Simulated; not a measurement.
KTaO₃ (Pm-3m), PBEsol with spin-orbit coupling, rigid bands. Band gap 2.00 eV, N_c = 1.67e19 cm⁻³ and N_v = 4.24e20 cm⁻³ at 300 K, conductivity masses of 0.451 mₑ (electrons) and 2.06 mₑ (holes). Take k_BT = 0.02585 eV.

### Question
A film of it is 3 nm thick. Estimate the confinement energies in an infinite well.

### Answer
ħ²π²/(2m t²) = 0.376 eV·nm²/(m/mₑ × t²) gives 92.6 meV for electrons and 20.3 meV for holes, so the gap would widen to about 2.11 eV. Finite barriers and nonparabolic bands lower this, and with several valleys or bands the heaviest mass along the normal sets the lowest level, not this average.

### Question
What built-in voltage has an abrupt junction with N_A = 1e17 and N_D = 1e17 cm⁻³, all dopants ionised?

### Answer
V_bi = E_g/e − (k_BT/e) ln(N_c N_v/(N_A N_D)) = 2.00 − 0.02585 × 13.47 = 1.65 V, for the computed gap.

### Question
What thermal injection velocity √(2k_BT/πm) limits a ballistic channel?

### Answer
8.01e6 cm/s for electrons and 3.75e6 cm/s for holes, a ratio of √(m_h/m_e) = 2.14, for dilute carriers.

Rigid bands with the computed gap; masses take one relaxation time for all states.
